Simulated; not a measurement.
Relaxation of the outer planes of the (10-10) surface of bulk 2H MoS2 in its 1x1 cell (cut with top plane Mo + 2 S, bottom plane Mo + 2 S), outermost plane spacing 0.91 Å in the ideal cut.

All values below come from PBE with D3(BJ) dispersion (plane waves to 420 eV, PAW).

Set-up: 30 atoms, Mo10S20, 11.8 Å thick at the start; mesh 8x2x1; 0.025 eV smearing; dipole correction on; all atoms relaxed; start symmetry kept, larger cells not searched; no spin (no spin-polarised run to compare, though such a face may carry moments), no spin-orbit, no U. The slab shows no gap on its mesh.

```
plane     atoms  bulk spacing to the next (Å)  relaxed spacing (Å)  change (%)        rumpling (Å)
-----  --------  ----------------------------  -------------------  ----------  ------------------
1      2 S + Mo                         0.909                0.824        -9.4  0.04 (S outermost)
2      Mo + 2 S                         1.818                1.883         3.5  0.15 (S outermost)
```
